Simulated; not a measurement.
Cost and result by functional for the adsorption energy of H on the unreconstructed (001) (indexed on the two-atom tetragonal cell) surface of TiAl (top plane Ti), one in a 2x2 cell, started at the site 'hollow Ti-Ti-Ti-Ti over Al at depth 1.9 Å', in the program (plane waves, PAW). Single points on the PBE structure, on one kind of machine; costs are rough ratios of the slab run's core time (references not counted) to the cheapest single point. r2SCAN's cost holds its higher cutoff (500 against 420 eV). The yardstick is r2SCAN, the highest level run here, not a measurement. No spin polarisation.

| functional | relative cost | adsorption energy against half an H2 molecule (eV) | less r2SCAN (eV) |
|---|---|---|---|
| RPBE | 1 | -0.95 | 0.25 |
| r2SCAN | 2 | -1.19 | 0.00 |
| PBE (the relaxed run's value) | – | -1.06 | 0.13 |

RPBE's value differs from r2SCAN's by 0.25 eV, PBE's by 0.13 eV; both bind H more weakly than r2SCAN does. Closeness to the yardstick is no proof of accuracy.

The program is a code for electronic structure.
